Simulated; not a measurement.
A 33-atom cell of C interstitial in fcc Pt, charge 0, off equilibrium (a step of a relaxation). All values below come from PBE, PAW (plane waves to 420 eV). 6×6×6 shifted k-points, no spin polarisation. The relaxation began from host sites. No random moves were made, so the site's symmetry is held. Other starts of this defect can end lower.

```
33
Lattice="7.940 0.000 0.000 0.000 7.940 0.000 0.000 0.000 7.940" Properties=species:S:1:pos:R:3 pbc="T T T"
Pt     0.000     0.000     0.000
Pt     0.000     1.985     1.985
Pt     1.985     0.000     1.985
Pt     1.985     1.985     0.000
Pt     0.000     0.000     3.970
Pt     0.000     1.985     5.955
Pt     1.985     0.000     5.955
Pt     1.985     1.985     3.970
Pt     0.000     3.970     0.000
Pt     0.000     5.955     1.985
Pt     1.985     3.970     1.985
Pt     1.985     5.955     0.000
Pt     0.000     3.970     3.970
Pt     0.000     5.955     5.955
Pt     1.985     3.970     5.955
Pt     1.985     5.955     3.970
Pt     3.970     0.000     0.000
Pt     3.970     1.985     1.985
Pt     5.955     0.000     1.985
Pt     5.955     1.985     0.000
Pt     3.970     0.000     3.970
Pt     3.970     1.985     5.955
Pt     5.955     0.000     5.955
Pt     5.955     1.985     3.970
Pt     3.970     3.970     0.000
Pt     3.970     5.955     1.985
Pt     5.955     3.970     1.985
Pt     5.955     5.955     0.000
Pt     3.970     3.970     3.970
Pt     3.970     5.955     5.955
Pt     5.955     3.970     5.955
Pt     5.955     5.955     3.970
C      0.993     0.993     2.978
```

Which atoms (counted from 1) feel the largest forces, and how much energy is released by the end of this relaxation?


```
atom     Fx     Fy     Fz  size (eV/Å)
----  -----  -----  -----  -----------
Pt2   -5.09   5.09  -5.09         8.82
Pt3    5.09  -5.09  -5.09         8.82
Pt8    5.09   5.09   5.09         8.82
Pt5   -5.09  -5.09   5.09         8.82
```
Relaxation lowers the energy by 2.98 eV.
